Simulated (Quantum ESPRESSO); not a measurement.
## How a calculation on BeSO4 (I-4, 6 atoms in the cell) responds to its settings

```cif
data_BeO4S
_chemical_formula_sum 'S1 Be1 O4'
_space_group_name_H-M_alt 'P 1'
_space_group_IT_number 1
_cell_length_a 4.68856
_cell_length_b 4.68856
_cell_length_c 4.68856
_cell_angle_alpha 122.783
_cell_angle_beta 122.783
_cell_angle_gamma 85.244
loop_
_space_group_symop_operation_xyz
  'x, y, z'
loop_
_atom_site_label
_atom_site_type_symbol
_atom_site_fract_x
_atom_site_fract_y
_atom_site_fract_z
_atom_site_occupancy
S1 S 0.00000 0.00000 0.00000 1
Be1 Be 0.75000 0.25000 0.50000 1
O1 O 0.36400 0.00200 0.10600 1
O2 O 0.99800 0.10400 0.36200 1
O3 O 0.89600 0.25800 0.89400 1
O4 O 0.74200 0.63600 0.63800 1
```

Base run A: Quantum ESPRESSO 7.5 with PBEsol, GBRV 1.5 ultrasoft (PBESOL) pseudopotentials, self-consistent single point.

Its settings: ecutwfc = 40 Ry; ecutrho = 200 Ry; occupations = smearing; smearing = methfessel-paxton; degauss = 0.0036749 Ry; potentials = {S: s_pbesol_v1.4.uspp.F.UPF, Be: be_pbesol_v1.4.uspp.F.UPF, O: o_pbesol_v1.2.uspp.F.UPF}; K_POINTS = automatic 8 8 8 1 1 1; conv_thr = 1e-09 Ry; mixing_beta = 0.3.

The starting cell comes from a database of published, mostly measured structures (it also holds non-ambient and calculated ones), without a prior relaxation at this level. In the base run, forces exceed 1 eV/Å. The shifted mesh does not hold Γ, so a gap read on it misses any band edge there.

ΔF is the free energy per atom less that of run A. 

```
run       degauss  ΔF (meV/atom)  pressure (GPa)  largest force (eV/Å)  gap on the mesh (eV)  TS (meV/atom)
---  ------------  -------------  --------------  --------------------  --------------------  -------------
A    0.0036749 Ry           0.00            1.69                 2.016                 6.972            0.0
B    0.0018375 Ry           0.00            1.69                 2.016                 6.972            0.0
C       0.0147 Ry           0.00            1.69                 2.016                 6.972            0.0
D     0.036749 Ry           0.00            1.69                 2.016                 6.972            0.0
E     0.058799 Ry           0.00            1.69                 2.016                 6.972            0.0
```

Run E against A: The free energy stays essentially unchanged (within 1 meV/atom), the pressure stays at 1.69 GPa, the largest force stays at 2.016 eV/Å and the gap on the mesh stays at 6.972 eV.
